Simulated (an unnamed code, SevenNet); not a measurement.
**Lattice parameter c of ZrO₂ (P4₂/nmc, No. 137; high-temperature phase) at several levels of theory**

No measured value is used here.

```
level (code)              value (Å)
------------------------  ---------
SevenNet-l3i5 (SevenNet)      5.306
LDA (unnamed code)                  5.112
PBE (unnamed code)                  5.283
PBEsol (unnamed code)               5.178
PBE-D4 (unnamed code)               5.236
rVV10 (unnamed code)                5.292
r²SCAN (unnamed code)               5.228
r²SCAN-D4 (unnamed code)            5.212
PBE0 (unnamed code)                 5.201
```

Cutoffs and k meshes differ between the levels. The unnamed code's density-functional and Hartree–Fock values are scalar-relativistic unless marked +SOC, with PAW data made under PBE.

Machine-learned potentials (SevenNet-l3i5) are trained on DFT data, which may include these solids.

The unnamed code is an electronic-structure program.
